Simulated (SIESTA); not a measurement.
# Input and output of a self-consistent single point for Cu3Au (Pm-3m, 4 atoms in the cell) (SIESTA)

Computed with GGA PBE, numerical atomic orbitals DZP, PseudoDojo PBE standard norm-conserving potentials (rewritten from UPF to PSML) in SIESTA.

This input was run:

```
# files in the folder: Cu.psml Au.psml (PseudoDojo PBE standard)
SystemName  Cu3Au
SystemLabel siesta

NumberOfAtoms                4
NumberOfSpecies              2
%block ChemicalSpeciesLabel
  1 29 Cu
  2 79 Au
%endblock ChemicalSpeciesLabel
LatticeConstant              1.0 Ang
%block LatticeVectors
     3.807109000    0.000000000    0.000000000
     0.000000000    3.807109000    0.000000000
     0.000000000    0.000000000    3.807109000
%endblock LatticeVectors
AtomicCoordinatesFormat      Ang
%block AtomicCoordinatesAndAtomicSpecies
     0.000000000    1.903554500    1.903554500  1
     1.903554500    0.000000000    1.903554500  1
     1.903554500    1.903554500    0.000000000  1
     0.000000000    0.000000000    0.000000000  2
%endblock AtomicCoordinatesAndAtomicSpecies

XC.functional                GGA
XC.authors                   PBE
PAO.BasisSize                DZP
PAO.EnergyShift              0.01 Ry
MeshCutoff                   300 Ry
%block kgrid.MonkhorstPack
    9   0   0  0.0
    0   9   0  0.0
    0   0   9  0.0
%endblock kgrid.MonkhorstPack
OccupationFunction           MP
OccupationMPOrder            0
ElectronicTemperature        272.0 meV

MaxSCFIterations             150
SCF.Mixer.Method             Broyden
SCF.Mixer.Weight             0.1
SCF.Mixer.History            8
SCF.DM.Tolerance             1.0E-04
Diag.ParallelOverK           true
WriteForces                  true
```

The program printed (abridged):

```
reinit: Reading from file input.fdf

reinit: System Name: Cu3Au
reinit: System Label: siesta

coor:   Atomic-coordinates input format  =     Cartesian coordinates
coor:                                          (in Angstroms)

siesta: Atomic coordinates (Bohr) and species
siesta:      0.00000   3.59720   3.59720  1        1
siesta:      3.59720   0.00000   3.59720  1        2
siesta:      3.59720   3.59720   0.00000  1        3
siesta:      0.00000   0.00000   0.00000  2        4

siesta: System type = bulk

initatomlists: Number of atoms, orbitals, and projectors:      4    76    79

siesta: ******************** Simulation parameters ****************************
redata: Spin configuration                          = none
redata: Time-Reversal Symmetry                      = T
redata: Number of Atomic Species                    =        2
redata: Mesh Cutoff                                 =   300.0000 Ry
redata: Net charge of the system                    =     0.0000 |e|
redata: Min. number of SCF Iter                     =        0
redata: Max. number of SCF Iter                     =      150
redata: SCF convergence failure will abort job
redata: SCF mix quantity                            = Hamiltonian
redata: Mix DM or H after convergence               =   F
redata: Recompute H after scf cycle                 =   F
redata: Mix DM in first SCF step                    =   T
redata: No kicks to SCF
redata: DM Mixing Weight for Kicks                  =     0.5000
redata: Require Harris convergence for SCF          =   F
redata: Harris energy tolerance for SCF             =     0.000100 eV
redata: Require DM convergence for SCF              =   T
redata: DM tolerance for SCF                        =     0.000100
redata: Require EDM convergence for SCF             =   F
redata: EDM tolerance for SCF                       =     0.001000 eV
redata: Require H convergence for SCF               =   T
redata: Hamiltonian tolerance for SCF               =     0.001000 eV
redata: Require (free) Energy convergence for SCF   =   F
redata: (free) Energy tolerance for SCF             =     0.000100 eV
redata: Using DFT-D3 dispersion                     =   F
redata: Using Saved Data (generic)                  =   F
redata: Method of Calculation                       = Diagonalization
redata: Electronic Temperature                      =  3156.4289 K
redata: Number of TDED substeps                     =        3
redata: Dynamics option                             = Single-point calculation
redata: Save all siesta data in one NC              =   F
redata: ***********************************************************************

%block SCF.Mixers
  Broyden
%endblock SCF.Mixers

%block SCF.Mixer.Broyden
  # Mixing method
  method broyden

  # Mixing options
  weight 0.1000
  weight.linear 0.1000
  weight.prime 0.1000
  history 8
%endblock SCF.Mixer.Broyden

DM_history_depth set to one: no extrapolation allowed by default for geometry relaxation
Size of DM history Fstack: 1
Total number of electrons:    76.000000
Total ionic charge:    76.000000

* ProcessorY, Blocksize:    1  64

* Orbital distribution balance (max,min):    76    76

 Kpoints in:          405 . Kpoints trimmed:          365

siesta: k-grid: Number of k-points = 365
siesta: k-points from Monkhorst-Pack grid
siesta: k-cutoff (effective) =    17.132 Ang
siesta: k-point supercell and displacements
siesta: k-grid:     9     0     0      0.000
siesta: k-grid:     0     9     0      0.000
siesta: k-grid:     0     0     9      0.000

diag: Algorithm                                     = D&C
diag: Parallel over k                               =   F
diag: Use parallel 2D distribution                  =   F
diag: Parallel block-size                           = 64
diag: Parallel distribution                         =     1 x     1
diag: Used triangular part                          = Lower
diag: Absolute tolerance                            =  0.100E-15
diag: Orthogonalization factor                      =  0.100E-05
diag: Memory factor                                 =  1.0000

superc: Internal auxiliary supercell:     5 x     5 x     5  =     125
superc: Number of atoms, orbitals, and projectors:    500   9500   9875

                        Single-point calculation

superc: Internal auxiliary supercell:     5 x     5 x     5  =     125
superc: Number of atoms, orbitals, and projectors:    500   9500   9875

outcell: Unit cell vectors (Ang):
        3.807109    0.000000    0.000000
        0.000000    3.807109    0.000000
        0.000000    0.000000    3.807109

outcell: Cell vector modules (Ang)   :    3.807109    3.807109    3.807109
outcell: Cell angles (23,13,12) (deg):     90.0000     90.0000     90.0000
outcell: Cell volume (Ang**3)        :     55.1805
new_DM -- step:     1
Initializing Density Matrix...

Attempting to read DM from file... Failed...
DM filled with atomic data:

InitMesh: MESH = 40 x 40 x 40 = 64000
InitMesh: Mesh cutoff (required, used) =   300.000   305.092 Ry

stepf: Methfessel-Paxton step function
       Using Hermite-Gauss polynomials of order  0

        iscf     Eharris(eV)        E_KS(eV)     FreeEng(eV)     dDmax    Ef(eV) dHmax(eV)
   scf:    1   -19324.059376   -19447.286134   -19447.427379  4.007315  3.302316 32.122316
   scf:    2   -19516.568423   -19487.467179   -19487.545813  1.490681  1.473098 17.215670
   scf:    3   -19513.122929   -19503.857722   -19503.898836  1.113591 -0.124900  9.002748
   scf:    4   -19507.571430   -19506.648313   -19506.681635  0.534633 -0.999810  1.271728
   scf:    5   -19506.737427   -19506.711448   -19506.745791  0.069330 -1.004265  0.207080
   scf:    6   -19506.346788   -19506.590093   -19506.627627  0.134544 -1.017756  1.397204
   scf:    7   -19506.609312   -19506.696204   -19506.730627  0.171788 -1.116015  0.569598
   scf:    8   -19506.705366   -19506.700899   -19506.735403  0.007545 -1.112004  0.520735
   scf:    9   -19506.723103   -19506.713850   -19506.748737  0.025464 -1.105860  0.242366
   scf:   10   -19506.718541   -19506.717222   -19506.752410  0.019087 -1.100655  0.038490
   scf:   11   -19506.717222   -19506.717258   -19506.752504  0.003607 -1.099760  0.000618
   scf:   12   -19506.717260   -19506.717259   -19506.752504  0.000019 -1.099796  0.000765

SCF Convergence by DM+H criterion
max |DM_out - DM_in|         :     0.0000194994
max |H_out - H_in|      (eV) :     0.0007646806
SCF cycle converged after 12 iterations

Using DM_out to compute the final energy and forces

siesta: E_KS(eV) =           -19506.7173

siesta: E_KS - E_eggbox =    -19506.7173

siesta: Atomic forces (eV/Ang):
     1    0.000000   -0.000000    0.000000
     2   -0.000000    0.000000    0.000000
     3   -0.000000   -0.000000    0.000000
     4    0.000000   -0.000000   -0.000000
   Tot    0.000000    0.000000    0.000000
   Max    0.000000
   Res    0.000000    sqrt( Sum f_i^2 / 3N )
   Max    0.000000    constrained

Stress tensor Voigt[x,y,z,yz,xz,xy] (kbar):       24.96       24.96       24.96        0.00        0.00       -0.00
(Free)E + p*V (eV/cell)   -19507.6122
Target enthalpy (eV/cell)   -19506.7525

siesta: Program's energy decomposition (eV):
siesta: Ebs     =     -2718.130117
siesta: Eions   =     24069.203000
siesta: Ena     =      1406.996094
siesta: Ekin    =      8256.188599
siesta: Enl     =     -2660.699085
siesta: Eso     =         0.000000
siesta: Edftu   =         0.000000
siesta: DEna    =       162.899198
siesta: DUscf   =         8.509835
siesta: DUext   =         0.000000
siesta: Ex      =     -2474.393412
siesta: Ec      =      -137.015489
siesta: Exc     =     -2611.408901
siesta: Eharris =    -19506.717260
siesta: Etot    =    -19506.717259
siesta: FreeEng =    -19506.752504

siesta: Stress tensor (static) (eV/Ang**3):
siesta:     0.015579   -0.000000    0.000000
siesta:    -0.000000    0.015579    0.000000
siesta:     0.000000    0.000000    0.015579

siesta: Cell volume =         55.180538 Ang**3

siesta: Pressure (static):
siesta:                Solid            Molecule  Units
siesta:          -0.00016968         -0.00016968  Ry/Bohr**3
siesta:          -0.01557937         -0.01557937  eV/Ang**3
siesta:         -24.96089852        -24.96089852  kBar
```

The run converged in 12 iterations.

The starting cell comes from a database of computed structures (which also holds hypothetical and non-ambient phases and stackings), without a prior relaxation at this level. Its lattice was rescaled by a random factor within 2.5 % of one. Spin polarisation is off. Values carry the incompleteness of an atom-centred basis.

Cost on one core of a shared machine: roughly 50 s.
